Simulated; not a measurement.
Take TiB2 (space group P6/mmm, No. 191; a = 3.0173 Å, c = 3.1849 Å) as the base. Axes: x lies along a and z along c of the hexagonal cell.

Computed with PBEsol/PAW, scalar-relativistic without spin-orbit coupling, earlier PAW set.

For the base:

| Item | Result |
|---|---|
| Shortest interatomic distance | 1.742 Å |
| Pressure | 0.0 GPa |
| Band gap | zero |

The change: biaxial strain +2.84 %, plane normal [001], relaxed out of plane (Cartesian); in-plane vectors clamped, the third vector and the atoms free.

Question: Predict the new shortest interatomic distance.

Answer: The shortest interatomic distance goes up by 0.0495 Å to 1.792 Å.

Question: Estimate the effect on the pressure.

Answer: The pressure (mean of the normal stresses, compression positive) goes from zero to -11.8 GPa.

Question: Estimate the effect on the band gap.

Answer: The band gap is still zero.

Both cells were solved on a Gamma-centred 13 × 13 × 10 k-mesh with Fermi-Dirac smearing of 0.05 eV. No phonon test of stability was made. All final runs are without spin polarisation.
